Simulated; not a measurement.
## PtS2: energy against strain

PtS2 (1T layered, P-3m1, 17.264 Å³/atom at rest, c along z) under an equal strain ε in the (0001) plane with the normal axis free, as in a coherent film. PBE-D3(BJ) in a plane-wave DFT program (PAW, default set), 420 eV, 15×15×10 Γ-centred mesh, Fermi-Dirac smearing 0.05 eV; ions are relaxed within the symmetry of each cell.

Here s stands for strain and y for E less E0.

```csv
strain (%),E less E0 (meV/atom)
-3.00,?
-1.50,5.88
-1.00,2.59
-0.50,0.63
0.00,0.00
0.50,0.70
1.00,2.70
1.50,5.98
```

Taking a parabola for y over the 7 complete rows: Least squares gives y = 0.006 + 0.0421·s + 2.6338·s². Residuals (row less fit): 0.011, -0.008, -0.013, -0.006, 0.014, 0.018, -0.015; standard error 0.017 (degrees of freedom: 4). Twice the quadratic coefficient over the volume, 2 × 2.6338 meV × 10⁴ × 0.1602 / 17.264 Å³, is twice the biaxial elastic modulus of this plane = 489 ± 1.4 GPa.

Predict the withheld y at s = -3.00 from the fit, and compare with the calculation.

y = 0.006 + 0.0421 × (-3.0) + 2.6338 × (-3.0)² = 23.584 meV/atom. The calculation gives 23.69 meV/atom, 0.106 meV/atom above the prediction (0.4 % of the range of y in the table). The row lies outside the fitted rows, so this is an extrapolation. From the scatter of the fitted rows alone, a prediction at this place has a standard error of 0.065 meV/atom, so the miss is 1.6 times that.

One order more doesn't follow all runs of the series either: the slope changes along it. This level leaves no gap over 0.05 eV at strain -0.50, 0.00, 0.50, 1.00, 1.50, where the mesh may be coarse. Rows are the converged runs of the series near zero and its far end; series whose fitted rows scatter by over a few per cent of the range, as at a crossing or softening among them, aren't shown in this form. Most that stay on the fit to the last digits aren't either.
